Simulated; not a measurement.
Base system: ZnS in the zinc blende structure (space group F-43m, No. 216).

```yaml
crystal:
  lattice:
    - [0.00000, 2.72172, 2.72172]
    - [2.72172, 0.00000, 2.72172]
    - [2.72172, 2.72172, 0.00000]
  atoms:
    - { symbol: S, position: [0.75000, 0.75000, 0.75000] }
    - { symbol: Zn, position: [0.00000, 0.00000, 0.00000] }
```

The other end (x = 1) is GeS in the zinc blende structure (space group F-43m, No. 216; a hypothetical phase, not in the database extracts checked): 28.33 Å³/atom, gap 0.05 eV; this end may not be an ambient phase.

Computed with Kohn–Sham DFT with the PBE functional, run with PAW and 420 eV plane waves, no spin-orbit coupling.

For the base:

```
Item                   Value
---------------  -----------
Volume per atom     20.16 Å³
Band gap             2.02 eV
Gap character    direct at Γ
```

Modification: Ge replaces 33.3 % of the Zn, ordered in a cell of 6 atoms (starting symmetry I-4m2) and fully relaxed.

Tabulated Pauling electronegativity and covalent radius: Zn 1.65, 1.22 Å; Ge 2.01, 1.20 Å.

Starting cell:

```yaml
crystal:
  lattice:
    - [0.00000, -2.83915, -2.83915]
    - [0.00000, -2.83915, 2.83915]
    - [-8.51746, 2.83915, 0.00000]
  atoms:
    - { symbol: S, position: [0.25000, 0.75000, 0.50000] }
    - { symbol: S, position: [0.58333, 0.08333, 0.16667] }
    - { symbol: S, position: [0.91667, 0.41667, 0.83333] }
    - { symbol: Ge, position: [0.00000, 0.00000, 0.00000] }
    - { symbol: Zn, position: [0.33333, 0.33333, 0.66667] }
    - { symbol: Zn, position: [0.66667, 0.66667, 0.33333] }
```

Task: What happens to the volume per atom, band gap, mixing energy and gap character?

Result: The volume per atom grows by 2.53 Å³ to 22.70 Å³; the band gap falls by 0.84 eV, from 2.02 eV to 1.18 eV; the mixing energy amounts to +0.04 eV/atom (to 0.01 eV only: unlike meshes or grids) (against an end that may be hypothetical); the gap character (in this cell's own zone, which can be folded) changes from direct at Γ to indirect, Γ–X (40 % along) → X.

These are small ordered cells, not random alloys; other orderings at the same x differ. Relaxations started from symmetric cells, and stability against distortions was not tested. Whether a small gap is open or closed can change with the level of theory. k-point labels follow each cell's own Brillouin zone.
